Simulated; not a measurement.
**Ge$_{2}$Sb$_{2}$Te$_{5}$ (space group P-3m1, No. 164)**

```cif
data_Ge2Sb2Te5
_chemical_formula_sum 'Te5 Ge2 Sb2'
_space_group_name_H-M_alt 'P-3m1'
_space_group_IT_number 164
_space_group_name_Hall '-P 3 2"'
_cell_length_a 4.26626
_cell_length_b 4.26626
_cell_length_c 17.61904
_cell_angle_alpha 90.000
_cell_angle_beta 90.000
_cell_angle_gamma 120.000
loop_
_atom_site_label
_atom_site_type_symbol
_atom_site_symmetry_multiplicity
_atom_site_Wyckoff_symbol
_atom_site_fract_x
_atom_site_fract_y
_atom_site_fract_z
_atom_site_occupancy
Te1 Te 1 a 0.00000 0.00000 0.00000 1
Ge1 Ge 2 d 0.66667 0.33333 0.09772 1
Te2 Te 2 d 0.33333 0.66667 0.19305 1
Sb1 Sb 2 c 0.00000 0.00000 0.30821 1
Te3 Te 2 d 0.66667 0.33333 0.40469 1
```

Level of theory: plane-wave PAW DFT at the r2SCAN level (unnamed code 500 eV), no spin-orbit coupling. Γ-centred 9×9×2 mesh, Fermi–Dirac width 0.05 eV.

| Quantity | Result |
|---|---|
| Volume per atom | 30.86 Å³ |
| Density | 6.14 g/cm³ |
| Band gap | 0.52 eV, indirect, Γ → K–Γ (88 % along) |
| Hole mass | 0.54 mₑ along c, 0.096 mₑ across |
| Total energy | -6286.540 eV/atom (σ→0; compares only within this code and set-up) |

With Sb and Te present, leaving out spin-orbit coupling can change the band edges. Effective masses come from finite differences of ±0.01 Å⁻¹. Stability against distortions was not tested.
